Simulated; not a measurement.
# A computed series for PbTiO3: response to strain

The reference is PbTiO3 in the cubic perovskite structure (space group Pm-3m, No. 221; a = 3.9195 Å). Axes: x, y, z lie along the cube axes.

Strains are applied to the cell and any free atomic positions relax; under stress the whole cell relaxes.

All numbers come from DFT with PBEsol, PAW potentials and a 420 eV plane-wave cutoff, no SOC, earlier PAW set.

Problem. Only one of these has a direct gap. Which?
A. uniaxial strain ε_zz = −0.68 %
B. uniaxial strain ε_xx = −2.48 %
C. uniaxial strain ε_yy = +0.78 %
D. uniaxial stress, 5 GPa tension along x

Solution. A, uniaxial strain ε_zz = −0.68 %. Computed: uniaxial strain ε_yy = +0.78 %: indirect, X → Γ; uniaxial strain ε_xx = −2.48 %: indirect, Z → Γ; uniaxial stress, 5 GPa tension along x: indirect, X → Γ; uniaxial strain ε_zz = −0.68 %: direct at Z

With Pb present, leaving out spin-orbit coupling can change the band edges. Beyond what the load breaks, stability against distortions was not tested. The final runs are not spin-polarised. Many cubic perovskites are stable only at high temperature; tilts and polar distortions were not tested. This is not the structure that PbTiO3 has at room temperature and ambient pressure. k-point labels follow each cell's own Brillouin zone.
